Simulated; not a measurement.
Gap of an H-capped wurtzite InN nanowire along [0001], 12 atoms a period besides the caps at several levels, all on one geometry.

Levels: PBE (plane waves to 420 eV, PAW); PBE with spin-orbit coupling; r2SCAN (plane waves to 500 eV, PAW). Unmarked values and the geometry are of the first. Mesh 1×1×6. No spin polarisation. Periodic along z alone, with about 11 Å of vacuum beside it. An idealised model, cut from the bulk lattice. Symmetry and one short period hold its shape; lower forms weren't sought. Values not marked SOC lack spin–orbit coupling.

```json
[
 {"level": "PBE", "gap (eV)": "3.91"},
 {"level": "PBE+SOC", "gap (eV)": "(withheld)"},
 {"level": "r2SCAN", "gap (eV)": "4.32"}
]
```

**Question.** Complete the blanks.

**Answer.** 
- PBE+SOC, gap (eV): 3.89
